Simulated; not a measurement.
AlN under load (space group P6_3mc), PBEsol with spin-orbit coupling, rigid bands. Condition of this run: hydrostatic pressure 5 GPa (the target of the relaxation). Band gap 4.29 eV, N_c = 4.49e18 cm⁻³ and N_v = 5.86e19 cm⁻³ at 300 K, conductivity masses along z (a = (3.09, 0.00, 0.00) Å; b = (-1.55, 2.68, 0.00) Å; c = (0.00, 0.00, 4.94) Å) of 0.309 mₑ (electrons) and 0.403 mₑ (holes). Take k_BT = 0.02585 eV.

Task: A film of it is 8 nm thick, with its normal along the direction named. Estimate the confinement energies in an infinite well.

Result: ħ²π²/(2m t²) = 0.376 eV·nm²/(m/mₑ × t²) gives 19.0 meV for electrons and 14.6 meV for holes, so the gap would widen to about 4.32 eV. Finite barriers and nonparabolic bands lower this, and with several valleys or bands the heaviest mass along the normal sets the lowest level, not this average.

Task: Find the intrinsic carrier density and the intrinsic Fermi level.

Result: n_i = √(N_c N_v) exp(−E_g/2k_BT) = 1.62e19 × exp(−82.97) = 1.5e-17 cm⁻³. The level lies (k_BT/2) ln(N_v/N_c) = 33 meV from mid-gap (positive towards the conduction band). Each 0.1 eV added to the gap lowers n_i by a factor of 6.9.

Task: What thermal injection velocity √(2k_BT/πm) limits a ballistic channel along the direction named?

Result: 9.68e6 cm/s for electrons and 8.48e6 cm/s for holes, a ratio of √(m_h/m_e) = 1.14, for dilute carriers.

Rigid bands with the computed gap; masses take one relaxation time for all states.
